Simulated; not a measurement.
MgTe, response to strain

Take MgTe in the zinc blende structure (space group F-43m, No. 216; a = 6.509 Å) as the base. Axes: x, y, z lie along the cube axes.

Strains are applied to the cell and any free atomic positions relax; under biaxial strain the out-of-plane vector relaxes too.

The values are results of PBE (PAW; 420 eV plane waves; no spin-orbit coupling), not measurements.

```json
[
 {"biaxial strain, plane normal [111], relaxed out of plane (%)": "-2.5", "out-of-plane strain (%)": "1.97"},
 {"biaxial strain, plane normal [111], relaxed out of plane (%)": "-2.08", "out-of-plane strain (%)": "1.62"},
 {"biaxial strain, plane normal [111], relaxed out of plane (%)": "-1.67", "out-of-plane strain (%)": "1.28"},
 {"biaxial strain, plane normal [111], relaxed out of plane (%)": "-1.25", "out-of-plane strain (%)": "0.97"},
 {"biaxial strain, plane normal [111], relaxed out of plane (%)": "-0.83", "out-of-plane strain (%)": "0.63"},
 {"biaxial strain, plane normal [111], relaxed out of plane (%)": "-0.42", "out-of-plane strain (%)": "?"},
 {"biaxial strain, plane normal [111], relaxed out of plane (%)": "0", "out-of-plane strain (%)": "0.00"}
]
```

Q: Fit ε⊥ = −νε + γε² (strains in %) to the rows shown and predict the withheld row.

A: Least squares on the printed values gives ν = 0.75 (the biaxial Poisson response) and γ = 0.016 (largest residual 0.01 %); this predicts 0.32 %, and the run gives 0.31 %, in agreement.

No phonon test of stability was made.
